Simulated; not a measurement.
Consider ZnO in the wurtzite structure (space group P6_3mc, No. 186; a = 3.2796 Å, c = 5.2933 Å). Axes: x lies along a and z along c of the hexagonal cell.

Calculations: PBE, PAW, 420 eV (spin-orbit coupling left out).

Strains are applied to the cell and any free atomic positions relax; under biaxial strain the out-of-plane vector relaxes too.

One change was made to it. Results:

The pressure (mean of the normal stresses, compression positive) goes from zero to 3.14 GPa; the valence-band top at Γ (three highest levels, from the VBM) goes from 0.00, 0.00, -0.08 eV to 0.00, 0.00, -0.14 eV.

Task: Name the change that was made.
A. uniaxial strain ε_yy = +3.63 %
B. isotropic strain −0.28 %
C. biaxial strain −2.17 %, plane normal [001], relaxed out of plane
D. biaxial strain +2.57 %, plane normal [001], relaxed out of plane

Result: C, biaxial strain −2.17 %, plane normal [001], relaxed out of plane. For comparison, the valence-band top at Γ in the other runs: biaxial strain +2.57 %, plane normal [001], relaxed out of plane gives 0.00, 0.00, -0.05 eV; isotropic strain −0.28 % gives 0.00, 0.00, -0.08 eV; uniaxial strain ε_yy = +3.63 % gives 0.00, -0.09, -0.09 eV.

The levels and masses belong to the bands next to the band gap. Stability against distortions was not tested.
